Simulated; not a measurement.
## A computed series for CdTe: response to strain

Start from CdTe in the zinc blende structure (space group F-43m, No. 216; a = 6.6180 Å). Axes: x, y, z lie along the cube axes.

Strains are applied to the cell and any free atomic positions relax.

Calculations: Kohn–Sham DFT with the PBE functional, run with PAW and 420 eV plane waves, no spin-orbit coupling.

Notes on the quantities. energy relative to the base: free energy F; pressure: mean of the normal stresses, compression positive.

```csv
variant,largest internal atomic displacement,band gap,shortest interatomic distance,energy relative to the base,pressure
base,–,0.59 eV,5.415 bohr,0 meV/atom,0.00 GPa
tensor shear ε_xy = +0.86 %,0.011 Å,0.54 eV,5.408 bohr,+0.6 meV/atom,0.00 GPa
tensor shear ε_xy = +1.43 %,0.018 Å,0.52 eV,[?],+1.7 meV/atom,0.00 GPa
tensor shear ε_xy = +2.00 %,0.025 Å,0.49 eV,5.398 bohr,+3.4 meV/atom,0.01 GPa
tensor shear ε_xy = +1.14 %,0.014 Å,0.53 eV,[?],+1.1 meV/atom,0.00 GPa
tensor shear ε_xy = +1.71 %,0.021 Å,0.50 eV,5.401 bohr,+2.5 meV/atom,0.01 GPa
tensor shear ε_xy = +0.57 %,–,0.56 eV,5.410 bohr,+0.3 meV/atom,0.00 GPa
```

Problem. Some entries are withheld; estimate them.

Solution. 
- tensor shear ε_xy = +1.43 %, shortest interatomic distance: 5.403 bohr
- tensor shear ε_xy = +1.14 %, shortest interatomic distance: 5.405 bohr

With Te present, leaving out spin-orbit coupling can change the band edges. Whether these cells are dynamically stable was not tested.
